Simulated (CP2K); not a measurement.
A self-consistent single point of BaHfS3 (P1, 15 atoms in the cell) with CP2K.

Level of theory: PBEsol, GPW, DZVP-MOLOPT-SR-GTH basis, GTH-PBE potentials (GTH_POTENTIALS) (CP2K).

The change in words: 3 x 1 x 1 supercell, mesh divided and rounded up; ADDED_MOS: 8 → 20; KPOINTS/SCHEME: MONKHORST-PACK 4 4 4 → MONKHORST-PACK 2 4 4. Reference geometry:
```
BaHfS3
1.0
    5.00960     0.00000     0.00000
    0.00060     5.01165     0.00000
    0.00382     0.00036     5.01241
Ba Hf S
1 1 3
Cartesian
  4.96639   0.01313   0.02982
  2.44441   2.51598   2.53082
  2.43533   5.01103   2.51954
  4.94811   2.48295   2.48044
  2.44604   2.50658   0.00812
```

Reference input (self-consistent single point, DFT PBEsol, GPW, DZVP-MOLOPT-SR-GTH basis, GTH-PBE potentials (GTH_POTENTIALS)): CUTOFF = 500 Ry; REL_CUTOFF = 60 Ry; SMEAR/METHOD = FERMI_DIRAC; ELECTRONIC_TEMPERATURE = 580.23 K; KPOINTS/SCHEME = MONKHORST-PACK 4 4 4; GAMMA_CENTERED = T; XC_FUNCTIONAL = PBE:PBESOL; Ba/BASIS_SET = DZVP-MOLOPT-SR-GTH-q10; Ba/POTENTIAL = GTH-PBE-q10; Hf/BASIS_SET = DZVP-MOLOPT-SR-GTH-q12; Hf/POTENTIAL = GTH-PBE-q12; S/BASIS_SET = DZVP-MOLOPT-SR-GTH-q6. This run's input differs from it in these lines:

```diff
@@ -24,3 +24,3 @@
       MAX_SCF 100
-      ADDED_MOS 8
+      ADDED_MOS 20
       &DIAGONALIZATION
@@ -39,3 +39,3 @@
     &KPOINTS
-      SCHEME MONKHORST-PACK 4 4 4
+      SCHEME MONKHORST-PACK 2 4 4
       GAMMA_CENTERED T
@@ -66,3 +66,3 @@
     &CELL
-      A 5.00960000 0.00000000 0.00000000
+      A 15.02880000 0.00000000 0.00000000
       B 0.00059500 5.01165000 0.00000000
@@ -73,7 +73,17 @@
       SCALED
-      Ba       0.99137000     0.00262000     0.00595000
-      Hf       0.48750000     0.50199000     0.50491000
-      S        0.48563000     0.99984000     0.50266000
-      S        0.98729000     0.49540000     0.49486000
-      S        0.48821000     0.50015000     0.00162000
+      Ba       0.33045700     0.00262000     0.00595000
+      Ba       0.66379000     0.00262000     0.00595000
+      Ba       0.99712300     0.00262000     0.00595000
+      Hf       0.16250000     0.50199000     0.50491000
+      Hf       0.49583300     0.50199000     0.50491000
+      Hf       0.82916700     0.50199000     0.50491000
+      S        0.16187700     0.99984000     0.50266000
+      S        0.49521000     0.99984000     0.50266000
+      S        0.82854300     0.99984000     0.50266000
+      S        0.32909700     0.49540000     0.49486000
+      S        0.66243000     0.49540000     0.49486000
+      S        0.99576300     0.49540000     0.49486000
+      S        0.16273700     0.50015000     0.00162000
+      S        0.49607000     0.50015000     0.00162000
+      S        0.82940300     0.50015000     0.00162000
     &END COORD
```

The program printed (abridged):

```
 SCF WAVEFUNCTION OPTIMIZATION

  Step     Update method      Time    Convergence         Total energy    Change
     1 NoMix/Diag. 0.30E+00      -     1.82650354      -317.2604758226 -3.17E+02
     2 Broy./Diag. 0.30E+00      -     0.11474122      -316.7779688666  4.83E-01
     3 Broy./Diag. 0.30E+00      -     0.09695468      -317.0277226825 -2.50E-01
     4 Broy./Diag. 0.30E+00      -     0.02880232      -316.8040788097  2.24E-01
     5 Broy./Diag. 0.30E+00      -     0.02098124      -316.3918730877  4.12E-01
     6 Broy./Diag. 0.30E+00      -     0.00329674      -316.3803391891  1.15E-02
     7 Broy./Diag. 0.30E+00      -     0.00192288      -316.4193598314 -3.90E-02
     8 Broy./Diag. 0.30E+00      -     0.00025919      -316.4405303081 -2.12E-02
     9 Broy./Diag. 0.30E+00      -     0.00024163      -316.4405940175 -6.37E-05
    10 Broy./Diag. 0.30E+00      -     0.00003447      -316.4393204791  1.27E-03
    11 Broy./Diag. 0.30E+00      -     0.00001357      -316.4390392695  2.81E-04
    12 Broy./Diag. 0.30E+00      -     0.00000793      -316.4390432290 -3.96E-06
    13 Broy./Diag. 0.30E+00      -     0.00000110      -316.4390920355 -4.88E-05
    14 Broy./Diag. 0.30E+00      -     0.00000022      -316.4391003598 -8.32E-06
  *** SCF run converged in    14 steps ***

  Overlap energy of the core charge distribution:               0.00000000373605
  Self energy of the core charge distribution:               -591.95129321439197
  Core Hamiltonian energy:                                    125.27202660446734
  Hartree energy:                                             199.55081111313541
  Exchange-correlation energy:                                -49.31063719514454
  Electronic entropic energy:                                  -0.00000767164499
  Fermi energy:                                                 0.23545672199170

  Total energy:                                              -316.43910035983771
  Total energy (extrapolated to T->0):                       -316.43909652401521

                     Mulliken Population Analysis

   [... lines left out ...]

 STRESS| Analytical stress tensor [bar]
 STRESS|                        x                   y                   z
 STRESS|      x       -3.17628596833E+04  -4.65714730744E+01  -2.30869646211E+02
 STRESS|      y       -4.65714730744E+01  -3.07636019079E+04   1.08648951898E+02
 STRESS|      z       -2.30869646211E+02   1.08648951898E+02  -3.08297492152E+04
 STRESS| 1/3 Trace                                            -3.11187369355E+04
```

The run converged in 14 iterations. Against the reference run the free energy falls by 2.0 meV/atom, the pressure hardly changes (-3.08 to -3.11 GPa), the largest force goes from 0.063 to 0.035 eV/Å and the gap on the mesh moves little (0.693 to 0.702 eV).

The starting cell comes from a database of computed structures (which also holds hypothetical and non-ambient phases and stackings), without a prior relaxation at this level. Spin-orbit coupling is off. Values carry the incompleteness of an atom-centred basis. The potentials were made for another functional than the one used. With a pressure of about -3 GPa the cell is away from its equilibrium volume at this level.

Cost on one core of a shared machine: roughly 2 min.
